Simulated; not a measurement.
Consider the formation energy of ScAl3N4 (P3m1) from the elements. Reaction: Sc (hcp) + 3 Al (fcc) + 2 N2 (gas) → ScAl3N4 (P3m1). The sign is products less reactants. The value is per atom of the solid.

ScAl3N4 (P3m1), 8 atoms in the cell; this is a structure built by hand that this text hasn't matched to a measured one, k-point mesh 12×12×4 on the run's own vectors.
```xyz
8
Lattice="3.2176 0.0000 0.0000 -1.6088 2.7865 0.0000 0.0000 0.0000 10.3340" Properties=species:S:1:pos:R:3 pbc="T T T"
Al     0.0000     0.0000     0.1214
Al     0.0000     1.8577     2.5853
N      0.0000     0.0000     2.0364
N      0.0000     1.8577     4.5021
Al     0.0000     0.0000     5.0517
Sc     0.0000     1.8577     7.7225
N      0.0000     0.0000     6.9505
N      0.0000     1.8577     9.8856
```

Sc (hcp, P6₃/mmc), 2 atoms in the cell, k-point mesh 24×24×12 on the run's own vectors. Conventional cell: a = b = 3.3178 Å, c = 5.1848 Å, α = β = 90.00°, γ = 120.00°.

Al (fcc, Fm-3m), 1 atom in the cell, k-point mesh 26×26×26 on the run's own vectors. Conventional cell: a = 4.041 Å, b = 4.041 Å, c = 4.041 Å, α = 90.00°, β = 90.00°, γ = 90.00°.

An isolated N2 molecule (singlet) in a box of 11 × 11 × 13 Å.

Computed with an electronic-structure code (plane waves, PAW), its PAW set soft_1, cutoff 420 eV. The structures are at rest with PBE; other levels are single points on them. HSE06 runs on coarser k-point meshes, mended by the PBE difference between the two meshes. Some cells are metallic or hold partly filled levels, where a hybrid on a coarse mesh is less sure. Neutral cells; Fermi-Dirac smearing of at most 0.10 eV in the solids, energies taken to zero width. The lattices are those relaxed with PBE, so at other levels the solids can be strained, which adds to the spread. A dispersion term (D3(BJ), or D4 for r2SCAN) was computed beside these levels and is taken off wherever the name lacks it. Nuclei at rest; no vibrational terms. No structure search was made; lower ones may exist.

What is the computed value (PBE)?

-1.37 eV/atom, for Sc (hcp) + 3 Al (fcc) + 2 N2 (gas) → ScAl3N4 (P3m1).

List the value at the remaining levels and say how far they part.


```json
[
 {"Functional": "HSE06", "value (eV/atom)": "-1.50", "less PBE": "-0.13"}
]
```

The levels span 0.13 eV/atom, from HSE06 (-1.50) to PBE (-1.37).

The program is an electronic-structure code.
